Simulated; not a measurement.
An H-capped Ge nanowire along [112], 34 atoms a period besides the caps, relaxed period 7.039 Å, atoms relaxed at each strain.

```json
[
 {"strain": "-0.015", "energy (meV a period)": "+53.4", "axial force (nN)": "-1.62"},
 {"strain": "+0.015", "energy (meV a period)": "+51.2", "axial force (nN)": "+1.55"}
]
```

Level of theory: PBE (plane waves to 420 eV, PAW). Mesh 1×1×6. No spin polarisation. Isolated but for its images some 11 Å away. An idealised model, cut from the bulk lattice. Symmetry and one short period hold its shape; lower forms weren't sought. Values not marked SOC lack spin–orbit coupling. Buckling under compression is shut out by symmetry and the short period. Energies are free energies at a Fermi–Dirac width of 0.02 eV, from the unstrained cell.

Largest distance between nuclei across the axis 14.7 Å.

Q: Work out the axial stiffness dF/dε in two ways, and what it means for a modulus.

A: From the forces: (+1.55 − (-1.62))/0.030 = 106 nN. From the energies: (E₊ + E₋)/(ε² c) = 0.1046 eV/(0.015² × 7.039 Å) = 66.0 eV/Å = 106 nN. The two agree to within 1 %. A modulus needs an area, which is a convention at this size: a disc as wide as the nuclei (14.7 Å) gives 62 GPa, one 2.5 Å wider 46 GPa.
